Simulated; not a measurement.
The reference is YN in the rock salt structure (space group Fm-3m, No. 225; a = 4.906 Å). Axes: x, y, z lie along the cube axes.

Method: PBE (PAW, spin-orbit coupling left out), earlier PAW set.

Before the change:

The valley order is X along ⟨100⟩ 0.21 eV and the smallest direct gap is 0.61 eV. The valence-band top at Γ comes out as 0.00, 0.00, 0.00 eV.

Modification: tensor shear ε_xy = −0.90 % (engineering shear γ = -0.0180); the atoms relax in the strained cell.

Estimate the effect on the valley order, smallest direct gap and valence-band top at Γ.

The valley order (the lowest conduction-band minima on the path, energy above the VBM, named in the base's zone) becomes X along [001] 0.17 eV; X along [010] 0.17 eV (base: X along ⟨100⟩ 0.21 eV); the smallest direct gap falls by 0.053 eV, from 0.61 eV to 0.55 eV; the valence-band top at Γ (three highest levels, from the VBM) goes from 0.00, 0.00, 0.00 eV to 0.00, -0.04, -0.08 eV.

No phonon test of stability was made. The zero or small gap of YN can change with the level of theory.
